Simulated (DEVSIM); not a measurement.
Structure: TaN/Ta2O5/SiO2/p-Si capacitor, at 400 K.

| layer (left to right) | material | thickness (nm) | Na (cm⁻³) |
|---|---|---|---|
| 1 | Ta2O5 | 5.70 | - |
| 2 | SiO2 | 0.920 | - |
| 3 | Si | 6900 | 7e15 |

Metal gate on the left, work function 4.4 eV. Fixed charge at the semiconductor interface 3.1e10 cm⁻² (in units of +e); interface traps 3.7e11 cm⁻² eV⁻¹, uniform in energy, neutral level at 0.5 of the gap above the valence band.

The device is made up for the run: typed textbook-type constants, with dimensions and the other settings drawn at random. Values at 300 K; Nc and Nv go as T^1.5, mobilities as T to minus their exponent, the gap by Varshni's rule with the affinity fixed.

```csv
parameter,Ta2O5,SiO2,Si
gap (eV),4.4,9,1.124
affinity (eV),3.3,0.9,4.05
permittivity,24,3.9,11.7
Nc (cm⁻³),-,-,2.86e19
Nv (cm⁻³),-,-,3.1e19
Varshni α (eV/K),-,-,0.000473
Varshni β (K),-,-,636
```

Simulated with DEVSIM: 1D Poisson equation in equilibrium, Boltzmann statistics, complete ionisation; no quantum confinement or tunnelling. Metal contacts follow the ideal Schottky-Mott rule: no Fermi-level pinning, no interface dipoles.

The interface trap density was swept, all else fixed.

| interface trap density (cm^-2 eV^-1) | threshold voltage (band bending 2φF) (V) | minimum of the low-frequency capacitance (μF/cm²) | flat-band voltage (V) |
|---|---|---|---|
| 0 | 0.06 | 0.0435 | -0.44 |
| 1e10 | 0.06 | 0.0450 | -0.44 |
| 1e11 | 0.07 | 0.0585 | -0.45 |
| 3e11 | 0.07 | [?] | -0.45 |
| 3.7e11 | 0.07 | 0.0978 | -0.45 |
| 1e12 | 0.09 | 0.183 | -0.47 |
| 2e12 | 0.11 | 0.304 | -0.49 |

### Question
What belongs in the gaps?

### Answer

- 3e11, minimum of the low-frequency capacitance (μF/cm²): 0.0878
